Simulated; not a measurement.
The parent structure is CsPbCl3 in the cubic perovskite structure (space group Pm-3m, No. 221; a = 5.619 Å). Axes: x, y, z lie along the cube axes.

The values are results of PBEsol, without spin-orbit coupling, earlier PAW set, not measurements.

Base values:

| Quantity | Value |
|---|---|
| Band gap | 1.84 eV |
| Hole mass | 0.18 mₑ (at R) |

Perturbation: a pure shear with ε_xy = ε_yx = 0.0078, atoms relaxed at fixed cell.

Task: What does the calculation give for the band gap after the change?

Result: The band gap falls by 0.03 eV (1.84 eV → 1.81 eV).

Task: What does the calculation give for the electron mass after the change?

Result: The electron mass (principal values) amounts to 0.16, 0.24, 0.82 mₑ (at R).

Task: What does the calculation give for the stress after the change?

Result: The stress (xx, yy, zz, yz, xz, xy; compression positive) amounts to (0.00, 0.00, 0.00, 0.00, 0.00, -0.07) GPa.

Task: What happens to the hole mass?

Result: The hole mass (principal values) is still 0.18 mₑ (at R).

With Pb present, leaving out spin-orbit coupling can change the band edges. The cells carry an imposed strain or load. Effective masses come from finite differences of ±0.01 Å⁻¹. One number stands for values within 4 % of each other. No phonon test of stability was made. Many cubic perovskites are stable only at high temperature; tilts and polar distortions were not tested. This is not the structure that CsPbCl3 has at room temperature and ambient pressure.
